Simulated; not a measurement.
Base system: YN in the rock salt structure (space group Fm-3m, No. 225; a = 4.906 Å). Axes: x, y, z lie along the cube axes.

The values are results of Kohn–Sham DFT with the PBE functional, run with PAW and 420 eV plane waves, without spin-orbit coupling, not measurements.

Strains are applied to the cell and any free atomic positions relax; under biaxial strain the out-of-plane vector relaxes too.

One change was made to it. Results:

The valley order (the lowest conduction-band minima on the path, energy above the VBM, named in the base's zone) goes from X along ⟨100⟩ 0.21 eV to X along [001] 0.14 eV; X along [100] 0.21 eV; the energy grows by 6.9 meV/atom; the pressure (mean of the normal stresses, compression positive) goes from zero to -3.20 GPa.

### Question
Name the change that was made.
A. biaxial strain +1.50 %, plane normal [001], relaxed out of plane
B. biaxial strain −0.50 %, plane normal [001], relaxed out of plane
C. biaxial strain −3.00 %, plane normal [001], relaxed out of plane
D. biaxial strain +3.00 %, plane normal [001], relaxed out of plane

### Answer
A, biaxial strain +1.50 %, plane normal [001], relaxed out of plane. For comparison, the valley order in the other runs: biaxial strain +3.00 %, plane normal [001], relaxed out of plane gives X along [001] 0.08 eV; X along [100] 0.22 eV; biaxial strain −3.00 %, plane normal [001], relaxed out of plane gives X along [100] 0.03 eV; X along [001] 0.15 eV; biaxial strain −0.50 %, plane normal [001], relaxed out of plane gives X along [100] 0.18 eV; X along [001] 0.20 eV.

The levels and masses belong to the bands next to the band gap. Stability against distortions was not tested. The final runs are not spin-polarised. Gaps under 0.05 eV, about the width of the smearing, are given as zero.
